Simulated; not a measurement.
O on the 1x1 (110) surface of bcc Mo, one in a 2x2 cell, energies for each (28.3 Å²). Energies are against ½ O2(g), without zero-point or thermal terms; each row is named by its start.

All values below come from PBE (plane waves to 420 eV, PAW).

Slab: 17 atoms, 6.5 Å thick at the start under the adsorbate (thin: gaps and levels are the slab's own); k 6x6x1, smearing 0.1 eV, dipole-corrected; 8 atoms held, the rest relaxed; each run with such symmetry as its start has; spin where the adsorbate may keep a moment, no spin-orbit, no U, no dispersion correction.

A negative adsorption energy means that the adsorbate is more stable on the surface than in its reference. Heights count from the host atoms within 0.3 Å of the top one.

```tsv
starting site	E_ads (eV)	height (Å)	nearest host atom (Å)	bonded to	Δ work function (eV)	lateral drift (Å)	moment (μB)
top Mo	-2.97	1.71	Mo 1.71	Mo	1.12	0.0	0.0
hollow Mo-Mo-Mo	-4.18	1.17	Mo 2.02	3 Mo	0.05	0.0	–
bridge Mo-Mo (span 2.7 Å)	-3.52	1.44	Mo 1.94	2 Mo	0.43	0.0	–
bridge Mo-Mo (span 3.2 Å)	-4.06	1.18	Mo 1.98	4 Mo	0.05	0.0	–
```
